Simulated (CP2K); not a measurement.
Worked example: relaxation of the atoms of anatase TiO2 (I4_1/amd, lowered to Imm2 in the start by moving one Ti atom; 6 atoms in the cell) in CP2K.

Method: LDA (Pade form), GPW, DZVP-MOLOPT-SR-GTH basis, GTH-PADE potentials (GTH_POTENTIALS) in CP2K 2026.2.

The change in words: one atom moved by 0.15 angstrom; EPS_SCF: 1e-06 → 1e-07; EXTRAPOLATION: default → USE_GUESS; MAX_FORCE: default → 0.0039; RMS_FORCE: default → 0.0026. Reference geometry:
```
TiO2
1.0
    5.42919     0.00000     0.00000
    2.81678     4.64133     0.00000
   -4.12298    -2.32066     2.66302
Ti O
2 4
Direct
  0.75000   0.25000   0.50000
  0.00000   0.00000   0.00000
  0.54200   0.04200   0.50000
  0.79200   0.79200   0.00000
  0.20800   0.20800   0.00000
  0.95800   0.45800   0.50000
```

Reference input (self-consistent single point, DFT LDA (Pade form), GPW, DZVP-MOLOPT-SR-GTH basis, GTH-PADE potentials (GTH_POTENTIALS)): CUTOFF = 600 Ry; REL_CUTOFF = 50 Ry; SMEAR/METHOD = FERMI_DIRAC; ELECTRONIC_TEMPERATURE = 232.09 K; KPOINTS/SCHEME = MONKHORST-PACK 4 4 4; GAMMA_CENTERED = T; XC_FUNCTIONAL = PADE; Ti/BASIS_SET = DZVP-MOLOPT-SR-GTH; Ti/POTENTIAL = GTH-PADE-q12; O/BASIS_SET = DZVP-MOLOPT-SR-GTH; O/POTENTIAL = GTH-PADE-q6; METHOD = GPW. This run's input differs from it in these lines:

```diff
@@ -2,3 +2,3 @@
   PROJECT run
-  RUN_TYPE ENERGY_FORCE
+  RUN_TYPE GEO_OPT
   PRINT_LEVEL MEDIUM
@@ -14,2 +14,3 @@
       EPS_DEFAULT 1E-10
+      EXTRAPOLATION USE_GUESS
     &END QS
@@ -22,3 +23,3 @@
       SCF_GUESS ATOMIC
-      EPS_SCF 1E-6
+      EPS_SCF 1E-7
       MAX_SCF 100
@@ -71,3 +72,3 @@
       SCALED
-      Ti       0.75000000     0.25000000     0.50000000
+      Ti       0.76585200     0.26585200     0.50000000
       Ti       0.00000000     0.00000000     0.00000000
@@ -94,2 +95,18 @@
 &END FORCE_EVAL
+&MOTION
+  &GEO_OPT
+    OPTIMIZER BFGS
+    MAX_ITER 60
+    MAX_FORCE 0.0039
+    RMS_FORCE 0.0026
+  &END GEO_OPT
+  &PRINT
+    &CELL ON
+    &END CELL
+    &RESTART OFF
+    &END RESTART
+    &RESTART_HISTORY OFF
+    &END RESTART_HISTORY
+  &END PRINT
+&END MOTION
```

Output (repeated stretches shortened):

```
 SCF WAVEFUNCTION OPTIMIZATION

  Step     Update method      Time    Convergence         Total energy    Change
     1 NoMix/Diag. 0.30E+00      -     2.01363203      -181.2572223956 -1.81E+02
     2 Broy./Diag. 0.30E+00      -     0.25931160      -178.6868829897  2.57E+00
     3 Broy./Diag. 0.30E+00      -     0.09499196      -180.9010106907 -2.21E+00
     4 Broy./Diag. 0.30E+00      -     0.05178363      -180.9244623587 -2.35E-02
     5 Broy./Diag. 0.30E+00      -     0.03901699      -180.6782611117  2.46E-01
     6 Broy./Diag. 0.30E+00      -     0.00227175      -180.7834474993 -1.05E-01
   [... 9 lines left out ...]
    16 Broy./Diag. 0.30E+00      -     0.00000050      -180.8517226154 -1.16E-05
    17 Broy./Diag. 0.30E+00      -     0.00000018      -180.8517284024 -5.79E-06
    18 Broy./Diag. 0.30E+00      -     0.00000011      -180.8517256120  2.79E-06
    19 Broy./Diag. 0.30E+00      -     0.00000005      -180.8517252166  3.95E-07
  *** SCF run converged in    19 steps ***

  Overlap energy of the core charge distribution:               0.00000000000096
  Self energy of the core charge distribution:               -377.84592848869613
  Core Hamiltonian energy:                                    100.84174179310915
  Hartree energy:                                             124.39105033645964
  Exchange-correlation energy:                                -28.23858885748554
  Electronic entropic energy:                                  -0.00000000000000
  Fermi energy:                                                 0.24017704616042

  Total energy:                                              -180.85172521661190
  Total energy (extrapolated to T->0):                       -180.85172521661190

                     Mulliken Population Analysis

   [... lines left out ...]
  Fermi energy:                                                 0.24256709534126
  Total energy:                                              -180.85409036672809
  Fermi energy:                                                 0.23910435226382
  Total energy:                                              -180.85929982055751
 ***                    GEOMETRY OPTIMIZATION COMPLETED                      ***
  Fermi energy:                                                 0.23910435226382
  Total energy:                                              -180.85929982055751
   [... lines left out ...]
       4     O        2          6.491818                             -0.491818
       5     O        2          6.492044                             -0.492044
       6     O        2          6.491896                             -0.491896
 # Total charge                             48.000000                 -0.000000

 ENERGY| Total FORCE_EVAL ( QS ) energy [hartree]           -180.859299820557510
```

The run converged. 

Summary of the result:
```
Quantity                                                 Result
------------------------------------------------  -------------
Free energy E − TS                                -4921.4323 eV
Top of the valence band (on the code's own zero)        5.31 eV
Gap on the k-point mesh                                 2.02 eV
Pressure                                              -3.27 GPa
Largest force (vector length)                        0.017 eV/Å
Relaxation steps                                             11
```

The starting cell has typed, rounded lattice constants, without a prior relaxation at this level. Its lattice was rescaled by up to half a per cent. For this run, on top of that: one atom moved by 0.15 angstrom. Values carry the incompleteness of an atom-centred basis.

Cost on one core of a shared machine: roughly 20 min.
